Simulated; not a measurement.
The reference is NaOH (space group P2_1/m, No. 11; layered, stacked along the Cartesian z axis).

NaOH is modelled in the monoclinic space group P2₁/m (No. 11), Pearson symbol mP6. Cell: a = 3.405 Å, b = 3.371 Å, c = 5.698 Å, α = 90.00°, β = 107.23°, γ = 90.00°. Na on 2e has 1 O at 2.301 Å and 4 O at 2.416–2.420 Å (square pyramidal). H on 2e sees 1 O at 0.974 Å. O on 2e has 1 H at 0.974 Å and 1 Na at 2.301 Å and 4 Na at 2.416–2.420 Å (octahedral). (Neighbours: up to the widest gap in distance over summed covalent radii, below 1.35, at either atom; cation-cation and far metal-metal contacts left out.)

The values are results of PBEsol (PAW; 420 eV plane waves; without spin-orbit coupling), not measurements.

Base values:

The volume per atom is 10.41 Å³.

Perturbation: cell and atoms relaxed at a pressure of 3 GPa.

What does the calculation give for the volume per atom after the change?

The volume per atom decreases by 1.16 Å³ (10.41 Å³ → 9.25 Å³).

This is more than even compression: the layers rearrange within the same space group. The c axis shrinks from 5.70 to 5.01 Å while b grows from 3.37 to 3.42 Å, and Na gains a close H contact at 2.34 Å. Cell and atoms are relaxed under the load. No phonon test of stability was made. No dispersion term is included in the PBEsol runs.
